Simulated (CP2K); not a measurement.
**Several settings converged on Cs (Im-3m, 1 atom in the cell)**

```
Cs
1.0
    5.25634     0.00000     0.00000
   -1.75211     4.95573     0.00000
   -1.75211    -2.47786     4.29178
Cs
1
Direct
  0.00000   0.00000   0.00000
```

Base method: CP2K with PBEsol, GPW, DZVP-MOLOPT-SR-GTH basis, GTH-PBE potentials (GTH_POTENTIALS).

Base settings: CUTOFF = 500 Ry; REL_CUTOFF = 50 Ry; SMEAR/METHOD = GAUSSIAN; SIGMA = 0.1 eV; KPOINTS/SCHEME = MONKHORST-PACK 3 3 3; XC_FUNCTIONAL = PBE:PBESOL; Cs/BASIS_SET = DZVP-MOLOPT-SR-GTH-q9; Cs/POTENTIAL = GTH-PBE-q9; METHOD = GPW; EPS_DEFAULT = 1e-11.

**The setting basis**

Level: DFT PBEsol, GPW, basis as in each row, GTH-PBE potentials (from GTH_POTENTIALS for the MOLOPT-SR sets, from POTENTIAL_UZH for the MOLOPT-PBE sets).

Between the two families the potential file changes with the basis, so their differences aren't due to the basis alone.

The second cell is the first with its lattice scaled by 0.98.

The mesh stays at the base's, so the ladder's end is converged at best in this setting alone.

The sets are ordered by size and need not be nested.

Only quantities that move along the ladder and can be compared are tabulated.

```csv
basis (functions),energy of the compressed cell less the first (meV/atom),pressure (GPa)
DZVP-MOLOPT-PBE-GTH-q9 (14),3.19,0.01
DZVP-MOLOPT-SR-GTH-q9 (14),0.31,-0.05
TZVP-MOLOPT-SR-GTH-q9 (18),-2.93,-0.13
TZVP-MOLOPT-PBE-GTH-q9 (18),-2.50,-0.12
TZV2P-MOLOPT-PBE-GTH-q9 (23),-2.44,-0.12
TZV2P-MOLOPT-SR-GTH-q9 (23),-3.75,-0.15
```

Coarsest basis (functions) that holds the energy of the compressed cell less the first within 2 meV/atom: not settled: the last two steps still differ by 1.3 meV/atom, over half the tolerance, so the ladder does not show it.

Coarsest basis (functions) that holds the pressure within 0.05 GPa: not settled: the last two steps still differ by 0.03 GPa, over half the tolerance, so the ladder does not show it.

**The setting rel cutoff**

The second cell is the first with its lattice scaled by 0.98.

The mesh stays at the base's, so the ladder's end is converged at best in this setting alone.

Only quantities that move along the ladder and can be compared are tabulated.

| REL_CUTOFF | free energy less the last step's (meV/atom) | energy of the compressed cell less the first (meV/atom) | pressure (GPa) |
|---|---|---|---|
| 10 Ry | -775.28 | 98.30 | 2.29 |
| 20 Ry | -56.79 | 11.56 | 0.24 |
| 30 Ry | 0.16 | 0.24 | -0.05 |
| 40 Ry | -0.02 | 0.32 | -0.05 |
| 100 Ry | 0.00 | 0.31 | -0.05 |

Coarsest REL_CUTOFF that holds the free energy within 5 meV/atom of the last step, with all finer ones: 30 Ry; the step before is off by 57 meV/atom.

Coarsest REL_CUTOFF that holds the energy of the compressed cell less the first within 2 meV/atom of the last step, with all finer ones: 30 Ry; the step before is off by 11 meV/atom.

Coarsest REL_CUTOFF that holds the pressure within 0.1 GPa of the last step, with all finer ones: 30 Ry; the step before is off by 0.29 GPa.

**The setting eps default**

The mesh stays at the base's, so the ladder's end is converged at best in this setting alone.

Only quantities that move along the ladder and can be compared are tabulated.

```csv
EPS_DEFAULT,free energy less the last step's (meV/atom)
1e-07,-4.30
1e-08,0.02
1e-10,-0.01
1e-11,0.00
1e-12,0.00
1e-14,0.00
```

Coarsest EPS_DEFAULT that holds the free energy within 2 meV/atom of the last step, with all finer ones: 1e-08; the step before is off by 4.3 meV/atom.

On the base run: the starting cell has typed, rounded lattice constants, without a prior relaxation at this level. Its lattice was rescaled by up to half a per cent. Values carry the incompleteness of an atom-centred basis. The potentials were made for another functional than the one used. Without a gap this mesh is coarse (it stands for a supercell whose shortest vector is 16 Å).

Left out of this page: 2 runs of the series outside the window shown, repeating another row's setting, or not comparable.
